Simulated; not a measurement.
# A computed series for AgI: pressure series

Base system: AgI in the wurtzite structure (space group P6_3mc, No. 186; a = 4.6852 Å, c = 7.6621 Å).

Cell and atoms are relaxed at each pressure.

The values are results of PBE/PAW, no SOC, not measurements.

| variant | width of the top valence band | volume per atom | electron mass |
|---|---|---|---|
| base | 1.22 eV | 36.41 Å³ | 0.17 mₑ along c, 0.18 mₑ across (at Γ) |
| pressure −2 GPa | 1.00 eV | 40.29 Å³ | 0.19 mₑ along c, 0.20 mₑ across (at Γ) |
| pressure −1 GPa | 1.12 eV | 38.02 Å³ | 0.18 mₑ along c, 0.19 mₑ across (at Γ) |
| pressure 0.3 GPa | 1.24 eV | 36.01 Å³ | 0.17 mₑ along c, 0.18 mₑ across (at Γ) |
| pressure 0.7 GPa | 1.28 eV | 35.51 Å³ | 0.17 mₑ along c, 0.18 mₑ across (at Γ) |
| pressure 1.5 GPa | 1.34 eV | 34.63 Å³ | 0.16 mₑ along c, 0.17 mₑ across (at Γ) |
| pressure 3 GPa | 1.48 eV | 33.24 Å³ | 0.16 mₑ along c, 0.17 mₑ across (at Γ) |
| pressure 5 GPa | 1.63 eV | 31.80 Å³ | 0.15 mₑ along c, 0.17 mₑ across (at Γ) |
| pressure 7.5 GPa | 1.75 eV | 30.29 Å³ | 0.13 mₑ along c, 0.17 mₑ across (at Γ) |
| pressure 10 GPa | 1.79 eV | 28.54 Å³ | 0.11 mₑ along c, 0.18 mₑ across (at Γ) |

With I present, leaving out spin-orbit coupling can change the band edges. The levels and masses belong to the bands next to the band gap. Load acts through the strain it causes; cell and atoms are relaxed under it. Effective masses come from finite differences of ±0.01 Å⁻¹. Stability against distortions was not tested. Tetrahedral semiconductors of this kind turn to denser phases somewhere between about 1 and 50 GPa; those were not computed, so compressed cells here can lie past the real transition.
